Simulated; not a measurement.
Cost and result by functional for the adsorption energy of SiH3 on monolayer 1H MoS2, one in a 3x3 cell, started at the site 'top S', in the program (plane waves, PAW). Single points on the PBE structure, on one kind of machine; costs are rough ratios of the slab run's core time (references not counted) to the cheapest single point. r2SCAN's cost holds its higher cutoff (500 against 420 eV). Differences are taken against r2SCAN for comparison alone: no measured value is at hand, so the table doesn't rank accuracy. The points keep PBE's geometry, so the relaxation of a polaron and the settling of charge on one site are left out.

Host crystal: monolayer 1H MoS2, with a band gap (PBE, scalar-relativistic without spin-orbit coupling).

Model: 31-atom slab, 2x2x1 mesh, Fermi-Dirac 0.01 eV, dipole correction, 1 atoms held, the rest relaxed; no symmetry held; spin-polarised, no spin-orbit, no U, no dispersion correction. The starting moment vanished. At the end it is bonded to S. In PBE it is, or lies within 0.03 eV of, the lowest of the starts that converged. These notes are the PBE run's. RPBE: The program's check for a lower electronic state was not made. r2SCAN: The program's check for a lower electronic state was not made. Adsorption energies are against SiH4(g) − ½ H2(g). A negative adsorption energy means that the adsorbate is more stable on the surface than in its reference.

```tsv
functional	relative cost	adsorption energy (eV)	less r2SCAN (eV)
RPBE	1	1.63	0.42
r2SCAN	3	1.21	0.00
PBE (the relaxed run's value)	–	1.36	0.15
```

The values span 0.42 eV, while the single points' costs differ by a factor of roughly 3. Differences are of unrounded values.

The program is an electronic-structure code.
